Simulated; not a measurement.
# MgB2, response to strain

Consider MgB2 (space group P6/mmm, No. 191; relaxed with 0.1 eV smearing).

```cif
data_B2Mg
_chemical_formula_sum 'Mg1 B2'
_space_group_name_H-M_alt 'P 1'
_space_group_IT_number 1
_cell_length_a 3.06402
_cell_length_b 3.06402
_cell_length_c 3.49767
_cell_angle_alpha 90.000
_cell_angle_beta 90.000
_cell_angle_gamma 120.000
loop_
_space_group_symop_operation_xyz
  'x, y, z'
loop_
_atom_site_label
_atom_site_type_symbol
_atom_site_fract_x
_atom_site_fract_y
_atom_site_fract_z
_atom_site_occupancy
Mg1 Mg 0.00000 0.00000 0.00000 1
B1 B 0.66667 0.33333 0.50000 1
B2 B 0.33333 0.66667 0.50000 1
```

Strains are applied to the cell and any free atomic positions relax.

All numbers come from PBEsol (PAW, spin-orbit coupling left out).

Notes on the quantities. pressure: mean of the normal stresses, compression positive; energy relative to the base: free energy F.

```tsv
case	volume per atom	pressure	energy relative to the base
base	9.48 Å³	0.0 GPa	0 meV/atom
isotropic strain −2.50 %	8.79 Å³	13.6 GPa	+28 meV/atom
isotropic strain −1.50 %	9.06 Å³	7.7 GPa	+9.7 meV/atom
isotropic strain −1.00 %	9.20 Å³	5.0 GPa	+4.3 meV/atom
isotropic strain −0.50 %	9.34 Å³	2.4 GPa	+1.1 meV/atom
isotropic strain +1.00 %	9.77 Å³	-4.4 GPa	+4.0 meV/atom
isotropic strain +1.50 %	9.91 Å³	-6.4 GPa	+9.0 meV/atom
isotropic strain +2.00 %	10.06 Å³	(withheld)	(withheld)
isotropic strain +2.50 %	10.21 Å³	-10.1 GPa	+24 meV/atom
isotropic strain +3.00 %	10.36 Å³	-11.8 GPa	+35 meV/atom
```

Q: Fill in the withheld entries from the trend.

A: 
- isotropic strain +2.00 %, pressure: -8.3 GPa
- isotropic strain +2.00 %, energy relative to the base: +16 meV/atom

Stability against distortions was not tested. All final runs are without spin polarisation.
